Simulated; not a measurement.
Cubic perovskite RbMnF₃ was calculated with BLYP (PAW).

Numerical settings: plane-wave cutoff 520 eV, 8×8×8 k mesh, Fermi–Dirac smearing 0.01 eV, ferromagnetic order (5 μB per formula unit), scalar-relativistic PAW data made under PBE.

Computed at the level's own relaxed cell.

### Question
What does this level give for the band gap, Γ–Γ gap, smallest direct gap on the k points sampled and bulk modulus?

### Answer

band gap: 1.70 eV
Γ–Γ gap: 3.51 eV
smallest direct gap on the k points sampled: 2.10 eV
bulk modulus: 57.9 GPa

Note: the ferromagnetic order was assumed, whereas real RbMnF₃ orders as a G-type antiferromagnet, so the gaps are those of the ferromagnetic state; the relaxation could not lower the start's symmetry, so the cell can be a saddle point above a distorted one.

Spin–orbit coupling is not included.

Static lattice: no zero-point or thermal effects.

Cost on a shared machine: roughly 100 core-seconds.

The program is a code for electronic structure.
